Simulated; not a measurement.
**O on the 1x1 (10-10) surface of wurtzite AlN (cut with top plane Al + N), one in a 1x1 cell, started at the site 'bridge Al-Al-Al-N (span 3.1 Å)'**

Host crystal: wurtzite AlN, with a band gap (PBE, scalar-relativistic without spin-orbit coupling).

These are PBE (plane waves to 420 eV, PAW) values and carry that method's errors.

Set-up: 17 atoms, 8.9 Å thick at the start under the adsorbate (thin: gaps and levels are the slab's own); mesh 6x4x1; 0.01 eV smearing; dipole correction on; 8 atoms held, the rest relaxed; symmetry of the start imposed; spin-polarised, ending with about 2.0 μB a cell; orders that need a larger cell were not tried, no spin-orbit, no U, no dispersion correction. At the end it is bonded to 2 Al (periodic images of one Al atom, which the table lists once). In PBE this state lies 0.52 eV over the lowest of the starts that converged ('top N', where the adsorbate paired with a surface N atom).

```
Item                                                                                                                                              Value
--------------------------------------------------------------------------------------  ---------------------------------------------------------------
adsorption energy against ½ O2(g)                                                                                                            -14 kJ/mol
gap of the slab on its k-mesh                                                                                                                   0.24 eV
highest filled level below the top vacuum level                                                                                                 6.99 eV
change of the step from the bottom to the top vacuum level, against the clean slab                                                              1.61 eV
energy released by relaxation                                                                                                                   3.16 eV
height of the binding atom over the mean of the host atoms within 0.3 Å of the top one                                                          0.946 Å
magnetic moment of the cell                                                                                                                     2.00 μB
nearest host atoms of the binding atom                                                                           Al at 1.85 Å, N at 2.20 Å, N at 3.01 Å
largest move of a host atom                                                                                                                      0.60 Å
note                                                                                    in the relaxation the adsorbate left its starting site by 1.3 Å
cost                                                                                                                             roughly 9 core-minutes
```

A negative adsorption energy means that the adsorbate is more stable on the surface than in its reference.
